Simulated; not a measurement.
Take RbOH (space group P2_1/m, No. 11; a = 4.1471 Å, b = 4.1187 Å, c = 5.9585 Å, α = 90.00°, β = 104.44°, γ = 90.00°; a cell from a computed database, its experimental status unchecked) as the base.

Levels (PAW): PBEsol (420 eV, spin-orbit coupling left out); PBEsol+SOC (420 eV, noncollinear with spin-orbit coupling).

The geometry is relaxed with PBEsol.

| Property | Result |
|---|---|
| PBEsol lowest conduction level above the VBM at special points | Γ 3.20 eV; B 4.79 eV; C₂ 5.33 eV; Y₂ 5.61 eV |
| PBEsol gap character | indirect, B → Γ |
| PBEsol smallest direct gap | 3.27 eV |
| PBEsol width of the top valence band | 0.59 eV |

### Question
Predict the lowest conduction level above the VBM at special points, gap character, smallest direct gap and width of the top valence band from PBEsol+SOC.

### Answer
The lowest conduction level above the VBM at special points goes from Γ 3.20 eV; B 4.79 eV; C₂ 5.33 eV; Y₂ 5.61 eV to Γ 3.20 eV; B 4.79 eV; C₂ 5.32 eV; Y₂ 5.61 eV; the gap character remains indirect, B → Γ; the smallest direct gap stays 3.27 eV; the width of the top valence band stays 0.59 eV.

Single points use the geometry relaxed with PBEsol. The spin-orbit shifts are approximate. Stability against distortions was not tested.
